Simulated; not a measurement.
Consider W in the bcc (W type) structure (space group Im-3m, No. 229; a = 3.184 Å; relaxed with 0.1 eV smearing). Axes: x, y, z lie along the cube axes.

The values are results of Kohn–Sham DFT with the PBE functional, run with PAW and 420 eV plane waves, no spin-orbit coupling, earlier PAW set, not measurements.

Before the change:

The volume per atom is 16.14 Å³.

Perturbation: tensile biaxial strain of 0.25 % in the plane normal to [001], as in epitaxy on a mismatched substrate; the out-of-plane cell vector and the atoms relax.

**Question.** How does this affect the in-plane stress?

**Answer.** The mean in-plane stress (compression positive) comes out as -1.4 GPa.

**Question.** Estimate the effect on the volume per atom.

**Answer.** The volume per atom goes up by 0.05 Å³, from 16.14 Å³ to 16.19 Å³.

**Question.** What does the calculation give for the energy relative to the base after the change?

**Answer.** The energy goes up by 0.3 meV/atom.

Whether these cells are dynamically stable was not tested. The final runs are not spin-polarised.
